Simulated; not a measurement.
**Ba3PbO: response to strain**

Base system: Ba$_{3}$PbO in the anti-perovskite structure (space group Pm-3m, No. 221; a = 5.413 Å). Axes: x, y, z lie along the cube axes.

Strains are applied to the cell and any free atomic positions relax.

Calculations: plane-wave PAW DFT at the PBEsol level (unnamed code 420 eV), spin-orbit coupling left out.

Notes on the quantities. energy relative to the base: free energy F.

```tsv
case	shortest interatomic distance	energy relative to the base	pressure
base	2.707 Å	0 meV/atom	0.0 GPa
isotropic strain +0.99 %	2.733 Å	…	-1.1 GPa
uniaxial strain ε_yy = −3.12 %	2.622 Å	+7.8 meV/atom	…
uniaxial strain ε_zz = +2.31 %	2.707 Å	…	-0.8 GPa
```

What belongs in the blanks?


- isotropic strain +0.99 %, energy relative to the base: +3.3 meV/atom
- uniaxial strain ε_yy = −3.12 %, pressure: 1.4 GPa
- uniaxial strain ε_zz = +2.31 %, energy relative to the base: +3.6 meV/atom

Stability against distortions was not tested. The final runs are not spin-polarised.
